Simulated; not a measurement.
Start of a relaxation of HfO2-1T on HfO2-1T (facing O atop O, which symmetry holds and which is mostly a maximum against sliding):

```xyz
6
Lattice="3.2421 0.0000 0.0000 -1.6211 2.8077 0.0000 0.0000 0.0000 25.9100" Properties=species:S:1:pos:R:3 pbc="T T T"
O      1.6210     0.9359     9.0000
Hf     0.0000     0.0000    10.2025
O      0.0000     1.8718    11.4050
O      0.0000     1.8718    14.5050
Hf     1.6210     0.9359    15.7075
O      0.0000     0.0000    16.9100
```

All values below come from PBE+D3(BJ) (plane waves to 420 eV, PAW). Spin–orbit coupling is left out. Its k-point mesh 12×12×1, Fermi–Dirac width 0.01 eV. A dipole correction is on.

Held fixed: the whole cell; free forces relaxed under 0.012 eV/Å.

### Question
What does it relax into, and how much energy is released?

### Answer
The energy falls by 1.663 eV, and the end has space group P-3m1, which the start had and the run cannot lower; the largest move of an atom within the cell is 0.424 Å (O6).

```xyz
6
Lattice="3.2421 0.0000 0.0000 -1.6211 2.8077 0.0000 0.0000 0.0000 25.9100" Properties=species:S:1:pos:R:3 pbc="T T T"
O      1.6211     0.9359     9.4236
Hf     0.0000     0.0000    10.3970
O      0.0000     1.8718    11.3683
O      0.0000     1.8718    14.5417
Hf     1.6211     0.9359    15.5130
O      0.0000     0.0000    16.4864
```
